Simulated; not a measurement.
The parent structure is Bi2Se3 in the Bi2Te3 type structure (space group R-3m, No. 166; a = 4.144 Å, c = 28.448 Å (hexagonal axes)).

(Cell as relaxed with PBE-D3(BJ).)

Levels (PAW): PBE-D3(BJ) (420 eV, spin-orbit coupling left out); r2SCAN+rVV10 (500 eV, without spin-orbit coupling).

Each level relaxes its own structure.

```json
[
 {"base": "volume per atom", "PBE-D3(BJ)": "28.21 Å³", "r2SCAN+rVV10": "29.02 Å³"},
 {"base": "lattice parameter a", "PBE-D3(BJ)": "4.144 Å", "r2SCAN+rVV10": "4.145 Å"},
 {"base": "band gap", "PBE-D3(BJ)": "0.16 eV", "r2SCAN+rVV10": "0.60 eV"}
]
```

The change: an isotropic linear strain of +1.55 %; the atoms relax in the strained cell.

| quantity | PBE-D3(BJ) | r2SCAN+rVV10 |
|---|---|---|
| hole mass | 0.20 mₑ (at Γ) | ___ |
| electron mass | 0.20 mₑ along c, 0.097 mₑ across (at Γ) | ___ |
| largest internal atomic displacement | 0.081 Å | ___ |
| energy relative to the base (free energy F) | +7.0 meV/atom | ___ |

Problem. What does r2SCAN+rVV10 give?

Solution. 
- hole mass, r2SCAN+rVV10: 0.66 mₑ along c, 0.45 mₑ across (at Γ)
- electron mass, r2SCAN+rVV10: 0.79 mₑ along c, 0.11 mₑ across (at Γ)
- largest internal atomic displacement, r2SCAN+rVV10: 0.089 Å
- energy relative to the base (free energy F), r2SCAN+rVV10: +6.7 meV/atom

PBE-D3(BJ)'s largest internal atomic displacement lies 0.0074 Å below r2SCAN+rVV10's; PBE-D3(BJ)'s energy relative to the base lies 0.3 meV/atom above r2SCAN+rVV10's. Neither level is exact; r2SCAN+rVV10 is the comparison here, not a measurement.

In Bi2Se3 spin-orbit coupling inverts the band edges at Γ, so these gaps and masses, computed without it, are not those of the real material. Masses are band curvatures over ±0.01 Å⁻¹ around the edge. Whether these cells are dynamically stable was not tested.
